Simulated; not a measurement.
Reference: AlP (F-43m), PBEsol with spin-orbit coupling, rigid bands (plane waves, PAW); axes and stresses refer to this cell.

```yaml
crystal:
  lattice:
    - [0.00000, 2.73533, 2.73533]
    - [2.73533, 0.00000, 2.73533]
    - [2.73533, 2.73533, 0.00000]
  atoms:
    - { symbol: Al, position: [0.00000, 0.00000, 0.00000] }
    - { symbol: P, position: [0.75000, 0.75000, 0.75000] }
```

The Seebeck coefficient, p-type 1e19 cm⁻³ is 399 μV/K, the electron conductivity mass is 0.33 mₑ and the Seebeck coefficient, n-type 1e19 cm⁻³ is -263 μV/K.

```json
[
 {"Change": "functional PBE, cell relaxed with it", "Seebeck coefficient, p-type 1e19 cm⁻³": "400 μV/K", "electron conductivity mass": "0.35 mₑ", "Seebeck coefficient, n-type 1e19 cm⁻³": "-268 μV/K"},
 {"Change": "hydrostatic pressure -2 GPa", "Seebeck coefficient, p-type 1e19 cm⁻³": "399 μV/K", "electron conductivity mass": "0.34 mₑ", "Seebeck coefficient, n-type 1e19 cm⁻³": "…"},
 {"Change": "hydrostatic pressure 10 GPa", "Seebeck coefficient, p-type 1e19 cm⁻³": "400 μV/K", "electron conductivity mass": "0.31 mₑ", "Seebeck coefficient, n-type 1e19 cm⁻³": "-254 μV/K"},
 {"Change": "hydrostatic pressure 2 GPa", "Seebeck coefficient, p-type 1e19 cm⁻³": "…", "electron conductivity mass": "0.33 mₑ", "Seebeck coefficient, n-type 1e19 cm⁻³": "-261 μV/K"},
 {"Change": "hydrostatic pressure 5 GPa", "Seebeck coefficient, p-type 1e19 cm⁻³": "399 μV/K", "electron conductivity mass": "…", "Seebeck coefficient, n-type 1e19 cm⁻³": "-258 μV/K"},
 {"Change": "uniaxial stress zz = -2 GPa (compression positive)", "Seebeck coefficient, p-type 1e19 cm⁻³": "353 μV/K", "electron conductivity mass": "0.34 mₑ", "Seebeck coefficient, n-type 1e19 cm⁻³": "-233 μV/K"}
]
```

### Question
Some entries are withheld; supply them.

### Answer

- hydrostatic pressure -2 GPa, Seebeck coefficient, n-type 1e19 cm⁻³: -265 μV/K
- hydrostatic pressure 2 GPa, Seebeck coefficient, p-type 1e19 cm⁻³: 399 μV/K
- hydrostatic pressure 5 GPa, electron conductivity mass: 0.32 mₑ

Masses are for dilute carriers at 300 K, harmonic means over directions unless an axis is named. Seebeck coefficients are for the stated density at 300 K, with one relaxation time for all states and whether or not that doping can be reached. Stresses and pressures are the targets of the relaxation.  The structure type is held under load, also where the real crystal would transform.
